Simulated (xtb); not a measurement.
xtb 6.7.1, GFN1-xTB: Nb(NtBu)(OiPr)3 (CC(C)[O][Nb](=[N]C(C)(C)C)([O]C(C)C)[O]C(C)C), 48 atoms. The geometry is a generated start, not checked to be a minimum at this level.

```json
{
  "run_flags": "--grad",
  "method": "GFN1-xTB",
  "--acc": "1 (default)",
  "--etemp (K)": "300 (default)",
  "basis_functions": "138",
  "valence_electrons": "110"
}
```

Charge 0 and multiplicity 1 are set for this test and not shown to be the ground state.

One run each on 1 thread. Values of broydamp tried: 0.02, 0.05, 0.1, 0.2, 0.4 (default), 0.6, 0.8, 1.

**Question.** Predict the course of the SCC iterations along this series.

**Answer.** Fewest SCC iterations, within one of each other: 0.4 (default) with 14, 0.6 with 13. The count rises to 28 at 0.02. All converge to one solution.

| broydamp | SCC iterations | end |
|---|---|---|
| 0.02 | 28 | same solution |
| 0.05 | 21 | same solution |
| 0.1 | 16 | same solution |
| 0.2 | 15 | same solution |
| 0.4 (default) | 14 | same solution |
| 0.6 | 13 | same solution |
| 0.8 | 16 | same solution |
| 1 | 17 | same solution |
